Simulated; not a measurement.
Surface energy of the (331) surface of bcc Mo in its 1x1 cell, outermost plane spacing 0.36 Å in the ideal cut, worked from total energies, which count from the potentials' own zero.

Calculation: RPBE, at the PBE geometry (plane waves to 420 eV, PAW).

Slab: 29 atoms, 10.2 Å thick at the start (thin: gaps and levels are the slab's own); k 9x4x1, smearing 0.1 eV, dipole-corrected; single point; on the structure that PBE left under its start's symmetry; no spin, no spin-orbit, no U.

| quantity | value |
|---|---|
| slab, Mo29 | -143912.4168 eV |
| bulk cell, Mo, on the slab's in-plane mesh | -4963.0264 eV |
| area of one face | 43.549 Å² |

Question: What surface energy follows, as the mean over the slab's two faces?

Answer: the slab holds N = 29 bulk cells, so E(slab) − N·E(bulk) = 15.349 eV. Divided by 2A = 87.10 Å² this is 176.2 meV/Å², and with 1 eV/Å² = 16.02 J/m², γ = 2.82 J/m².
